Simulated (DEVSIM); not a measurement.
System: isotype n-n heterojunction Al0.25Ga0.75N/GaN, at 250 K.

```
layer (left to right)       material  thickness (μm)  Nd (cm⁻³)  τn (s)  τp (s)
---------------------  -------------  --------------  ---------  ------  ------
1                      Al0.25Ga0.75N           0.530     3.4e17  2.1e-9  2.1e-9
2                                GaN           0.120     4.3e15  2.1e-9  2.1e-9
```

Left contact: ohmic. Right contact: ohmic. Voltage is applied to the left contact. Recombination: SRH at mid-gap. Mobility is μmin + (μ − μmin)/(1 + (N/Nref)^α).

Constants are typed, rounded textbook-type inputs, not results; the design itself was drawn at random and stands for no fabricated device. Values at 300 K; Nc and Nv go as T^1.5, mobilities as T to minus their exponent, the gap by Varshni's rule with the affinity fixed.

```tsv
parameter	Al0.25Ga0.75N	GaN
gap (eV)	3.91	3.43
affinity (eV)	3.764	4.1
permittivity	9.35	9.5
Nc (cm⁻³)	2.3e18	2.3e18
Nv (cm⁻³)	4.6e19	4.6e19
μn (cm²/Vs)	525	1200
μp (cm²/Vs)	30	100
μn,min	55	55
μp,min	3	3
Nref,n	2e17	2e17
Nref,p	3e17	3e17
αn	1	1
αp	2	2
T exponent of μn	1.5	1.5
T exponent of μp	2	2
Varshni α (eV/K)	0.00091	0.00091
Varshni β (K)	830	830
```

DEVSIM, 1D drift-diffusion, Boltzmann statistics, complete ionisation; no tunnelling, impact ionisation, image-force lowering or self-heating. Band offsets follow the typed affinities; no thermionic-emission limit at abrupt steps, no polarisation charge.

Q: Give the dark forward current.

A: 
(V (V), J (A/cm²)): (0.05, 6.6); (0.10, 9.0); (0.20, 13); (0.25, 15); (0.35, 20); (0.40, 22); (0.50, 28); (0.55, 31); (0.65, 36); (0.70, 40); (0.75, 43); (0.85, 49); (0.90, 53); (1.00, 60); (1.05, 63); (1.15, 71); (1.20, 75); (1.30, 82); (1.35, 86); (1.40, 91); (1.50, 99); (1.55, 100); (1.65, 110); (1.70, 120); (1.80, 130); (1.85, 130); (1.95, 140); (2.00, 140)
